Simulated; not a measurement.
For Cd₂SnO₄ (Pbam, No. 55, 14 atoms in the cell; start mp-5966), PBE (plane waves, PAW) gives:

| Item | Result |
|---|---|
| volume per atom | 13.21 Å³/atom |
| enthalpy of formation | -1.309 eV/atom |

### Question
What does PBE-D3(BJ) (plane waves, PAW) give for the same quantities?

### Answer

- equilibrium volume per atom: 12.91 Å³/atom (decreases by 2.3 %)
- formation enthalpy: -1.380 eV/atom (moves by -0.071 eV/atom)

Changes are worked out from the printed values.

Unless a cell is named, each level is at its own relaxed cell (PBE 13.21, PBE-D3(BJ) 12.91 Å³/atom).

Levels without +SOC leave out spin–orbit coupling, which shifts energies and cells of such heavy elements.

Caveats: the relaxation could not lower the start's symmetry, so the cell can be a saddle point above a distorted one (PBE, PBE-D3(BJ)). The program's density-functional and Hartree–Fock values are scalar-relativistic unless marked +SOC, with PAW data made under PBE.

A start named mp-… is a Materials Project structure, which need not be a measured phase.
